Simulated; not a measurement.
Reference: TlBr (Fm-3m), PBEsol with spin-orbit coupling, rigid bands (plane waves, PAW); axes and stresses refer to this cell.

```xyz
2
Lattice="0.0000 3.2800 3.2800 3.2800 0.0000 3.2800 3.2800 3.2800 0.0000" Properties=species:S:1:pos:R:3 pbc="T T T"
Tl     0.0000     0.0000     0.0000
Br     3.2800     3.2800     3.2800
```

* **Seebeck coefficient, n-type 1e19 cm⁻³**: -259 μV/K
* **band gap**: 1.60 eV
* **Seebeck coefficient, p-type 1e19 cm⁻³**: 282 μV/K

### Question
Change: biaxial stress xx = yy = -1 GPa (compression positive). What happens to Seebeck coefficient, n-type 1e19 cm⁻³, band gap, Seebeck coefficient, p-type 1e19 cm⁻³?

### Answer
Seebeck coefficient, n-type 1e19 cm⁻³ moves little, to -266 μV/K; band gap goes up to 1.73 eV; Seebeck coefficient, p-type 1e19 cm⁻³ goes up to 295 μV/K.

Seebeck coefficients are for the stated density at 300 K, with one relaxation time for all states and whether or not that doping can be reached. Stresses and pressures are the targets of the relaxation.  The structure type is held under load, also where the real crystal would transform.

TlBr (Fm-3m) is not the form stable at room temperature and pressure; it is a metastable, high-pressure, high- or low-temperature or hypothetical form.
